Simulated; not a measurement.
A self-consistent single point of SrHfO3 (I4/mcm, 10 atoms in the cell) with the unnamed code.

Method of the run: HSE06, default PAW files made with PBE (plane waves; the unnamed code).

```xyz
10
Lattice="-2.8256 2.8256 4.0776 2.8256 -2.8256 4.0776 2.8256 2.8256 -4.0776" Properties=species:S:1:pos:R:3 pbc="T T T"
Sr     2.8256     0.0000     2.0388
Sr     0.0000     2.8256     2.0388
Hf     0.0000     0.0000     4.0776
Hf     0.0000     0.0000     0.0000
O      1.1213     3.9469     0.0000
O      1.7044    -1.1213     4.0776
O      1.7044     1.1213     0.0000
O      1.1213     1.7044     4.0776
O      0.0000     0.0000     6.1163
O      0.0000     0.0000     2.0388
```

Reference input (self-consistent single point, DFT, PBE0, plane waves, default PAW files made with PBE): basis.ecutwfc = 420 eV; kpoints.mp_grid.grid = 3 3 3; hamiltonian.xc = pbe0; hamiltonian.pseudopotentials = {kind: paw} (the program's default PAW files); scf.occupations.method = fermi_dirac; scf.occupations.width = 0.01 eV. This run's input differs from it in these lines:

Unnamed-code input:
```diff
@@ -22,3 +22,3 @@
 hamiltonian:
-  xc: pbe0
+  xc: hse06
   pseudopotentials: { kind: paw }
```

The program printed (abridged):

```
   [... inner SCF lines left out ...]
SCF 1 stopped early in 2 iterations: F = -41953.799276 eV  dr2 = 8.23e-4
Functional: x = pbe(κ = 0.804, μ = 0.2195149727645171) + 0.25 (exact − pbe) at short range (hse, ω = 0.20786987370883472 Å⁻¹), c = pbe(β = 0.06672455060314922); HSE06 as pw.x's `hse` composes it (authors' and Libxc's form: `xc: wpbeh`)
Exchange kernel: α = 0.2500, screened, ω = 0.2079 Å⁻¹, Wigner–Seitz truncation, v(0) = 1034.5693 eV·Å³, q-mesh 3×3×3, nearest image of the exchange supercell L = 16.95 Å, pair-density grid 24×24×24, without the augmentation charges, whose exchange [...]
   [... lines left out ...]
hybrid outer 2: dexx = +4.333e-6 eV, tail = 3.32e-7 eV, Δε = 1.03e-2 eV (about 4.33e-4 eV left of the loop's levels), ΔF = 6.19e-4 eV/Å (tail 3.69e-4)
Exchange kernel: α = 0.2500, screened, ω = 0.2079 Å⁻¹, Wigner–Seitz truncation, v(0) = 1034.5693 eV·Å³, q-mesh 3×3×3, nearest image of the exchange supercell L = 16.95 Å, pair-density grid 24×24×24, without the augmentation charges, whose exchange [...]
SCF 4 converged in 2 iterations: F = -41959.091588 eV  dr2 = 1.09e-9
hybrid outer 3: dexx = +4.496e-9 eV, tail = 3.20e-9 eV, Δε = 1.09e-4 eV (about 1.94e-5 eV left of the loop's levels), ΔF = 2.05e-5 eV/Å (tail 4.27e-5)
hybrid SCF converged: 3 outer / 14 inner (+2 warm-up), last move |dexx| = 4.50e-9 eV, tail = 3.20e-9 eV
Stability not checked (fock_operator)
Free energy (F): -41959.091588 eV
Frozen-core exchange: fock
Internal energy: -41959.091588 eV  (E = F + TS)
E sigma→0 (E₀):  -41959.091588 eV
Fermi energy:    13.524622 eV
--- Forces (eV/Å), atoms counted from 1 ---
  atom   1  Sr    -0.00000000    -0.00000000     0.00000000
  atom   2  Sr    -0.00000000     0.00000000     0.00000000
  atom   3  Hf     0.00000000    -0.00000000     0.00000000
  atom   4  Hf     0.00000000    -0.00000000     0.00000000
   [... lines left out ...]
  atom  10  O      0.00000000     0.00000000     0.00000000
--- Stress (GPa, compression-positive) ---
       10.053787       0.000000       0.000000
        0.000000      10.053787       0.000000
        0.000000       0.000000      10.092544
  P = ⅓ Tr σ = 10.0667 GPa (100.667 kbar)
  The stress holds the Pulay correction. Without it, at fixed plane waves, as pw.x and ABINIT print it: P = 9.6382 GPa
```

The run converged, with 16 iterations in all over 4 SCF loops. Against the reference run the pressure hardly changes (10.09 to 10.07 GPa), the largest force hardly changes (0.242 to 0.239 eV/Å) and the gap on the mesh goes from 6.599 to 5.835 eV.

The starting cell comes from a database of computed structures (which also holds hypothetical and non-ambient phases and stackings), without a prior relaxation at this level. Its lattice was rescaled by a random factor within 2.5 % of one. Spin-orbit coupling is off. With a pressure of about 10 GPa the cell is away from its equilibrium volume at this level. The unnamed code's pressure includes its estimate of the finite-basis (Pulay) stress.

Cost on one core of a shared machine: roughly 40 s.
